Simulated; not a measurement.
Consider BN in the zinc blende structure (space group F-43m, No. 216; a = 3.6097 Å). Axes: x, y, z lie along the cube axes.

Structures relaxed with plane-wave PAW DFT at the r2SCAN level (unnamed code 500 eV), no spin-orbit coupling.

Base:

Simulated powder pattern, Mo Kα, λ = 0.71073 Å (kinematic, ideal powder, no thermal factors, no anomalous dispersion; the 8 strongest lines at most, above 2 %, up to 2θ = 40°):

| 2θ (°) | I/Imax (%) | hkl |
|---|---|---|
| 19.64 | 100 | (111) |
| 22.71 | 5.0 | (200) |
| 32.34 | 43 | (220) |
| 38.11 | 24 | (311) |

It is then changed as follows: the cell is compressed by 1.50 % along z with no lateral relaxation; the atoms relax in the strained cell.

Task: How do the reflections move or split?

Result: 
Simulated powder pattern, Mo Kα, λ = 0.71073 Å (kinematic, ideal powder, no thermal factors, no anomalous dispersion; the 8 strongest lines at most, above 2 %, up to 2θ = 40°):

```tsv
2θ (°)	I/Imax (%)	hkl
19.74	100	(111)
22.71	3.4	(200)
32.34	14	(220)
32.59	28	(202)
38.17	16	(311)
38.61	7.7	(1 1 3)
```

The indices refer to the base's conventional cell; one index is shown for lines that coincide. The space group is now I-4m2 (No. 119).

No phonon test of stability was made.
